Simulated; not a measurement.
A bare Os wire along [11-20], 7 atoms a period, relaxed period 2.641 Å, atoms relaxed at each strain.

```csv
strain,energy (meV a period),axial force (nN)
-0.015,+51.6,-4.26
+0.015,+46.9,+3.70
```

These are PBE (plane waves to 420 eV, PAW) values and carry that method's errors. Mesh 1×1×22. No spin polarisation, so a magnetic state wasn't tested. One-dimensional cell, images about 11 Å apart. An idealised model, cut from the bulk lattice. Only distortions within the start's symmetry and period were free. Values not marked SOC lack spin–orbit coupling. Buckling under compression is shut out by symmetry and the short period. Energies are free energies at a Fermi–Dirac width of 0.05 eV, from the unstrained cell.

Largest distance between nuclei across the axis 4.7 Å.

### Question
Work out the axial stiffness dF/dε in two ways, and what it means for a modulus.

### Answer
From the forces: (+3.70 − (-4.26))/0.030 = 265 nN. From the energies: (E₊ + E₋)/(ε² c) = 0.0985 eV/(0.015² × 2.641 Å) = 165.8 eV/Å = 266 nN. The two agree to within 1 %. A modulus needs an area, which is a convention at this size: a disc as wide as the nuclei (4.7 Å) gives 1527 GPa, one 2.5 Å wider 651 GPa.
